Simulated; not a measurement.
We consider AlB2-type MnB2, described by LDA (plane waves, PAW).

Run with plane-wave cutoff 500 eV, 18×18×12 k mesh (along the axes of the cell as run), Fermi–Dirac smearing 0.05 eV, spin-polarised start, scalar-relativistic PAW data made under PBE.

Computed at the level's own relaxed cell.

Question: Predict the equilibrium volume per atom, equilibrium lattice constant a and c axis length.

Answer: 
- equilibrium volume per atom: 7.12 Å³/atom
- equilibrium lattice constant a: 2.947 Å
- c axis length: 2.839 Å

The run finds no gap.

Note: the magnetic order was assumed, not searched for or taken from measurement; the volume lies 10 % below that of the published cell.
